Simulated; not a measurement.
```
CELL_PARAMETERS angstrom
      3.37113     0.00000     0.00000
      0.00000     4.76818     0.00000
      0.00000     0.00000    27.02264
ATOMIC_POSITIONS crystal
  Ca 0.00000 0.00000 0.99927
  O  0.00000 0.50000 0.00162
  Ca 0.50000 0.50000 0.06358
  O  0.50000 0.00000 0.06358
  Ca 0.00000 0.00000 0.12789
  O  0.00000 0.50000 0.12554
  Cd 0.50000 0.50000 0.18922
  O  0.50000 0.00000 0.18940
  Cd 0.00000 0.00000 0.25180
  O  0.00000 0.50000 0.25138
  Cd 0.50000 0.50000 0.31401
  O  0.50000 0.00000 0.31416
  Cd 0.00000 0.00000 0.37649
  O  0.00000 0.50000 0.37638
  Cd 0.50000 0.50000 0.43879
  O  0.50000 0.00000 0.43887
  Cd 0.00000 0.00000 0.50121
  O  0.00000 0.50000 0.50119
  Cd 0.50000 0.50000 0.56358
  O  0.50000 0.00000 0.56358
  Cd 0.00000 0.00000 0.62595
  O  0.00000 0.50000 0.62597
  Cd 0.50000 0.50000 0.68837
  O  0.50000 0.00000 0.68829
  Cd 0.00000 0.00000 0.75066
  O  0.00000 0.50000 0.75078
  Cd 0.50000 0.50000 0.81315
  O  0.50000 0.00000 0.81300
  Cd 0.00000 0.00000 0.87536
  O  0.00000 0.50000 0.87578
  Cd 0.50000 0.50000 0.93794
  O  0.50000 0.00000 0.93776
```

Methods: PBE (plane waves to 420 eV, PAW); HSE06 (plane waves to 420 eV, PAW). Geometries and values that name no level are of the first. Scalar-relativistic, without spin–orbit coupling; PBE gaps are too small against experiment. Its k-point mesh 9×7×1, Fermi–Dirac width 0.01 eV. HSE06 ran on meshes of its own (5×4×1); its edges and gaps are taken over the mesh and over extra points off it, mostly where PBE has its edges.

Q: This cell holds two materials in layers. Name them, and give its gap.

A: A (110) superlattice of 3 layers of CaO and 13 of CdO (both in the rock salt type), in-plane lattice that of CdO; the cell holds Ca3O16Cd13.
The strain of bulk CaO held on this lattice, in plane and along the normal comes out as -1.32 %, then +0.74 %. The PBE gap of the superlattice over the mesh and listed points off it is closed, bands overlapping by 0.1 eV, a closing that PBE's small gaps can cause and the HSE06 gap of the superlattice over the mesh and listed points off it comes out as 1.13 eV.
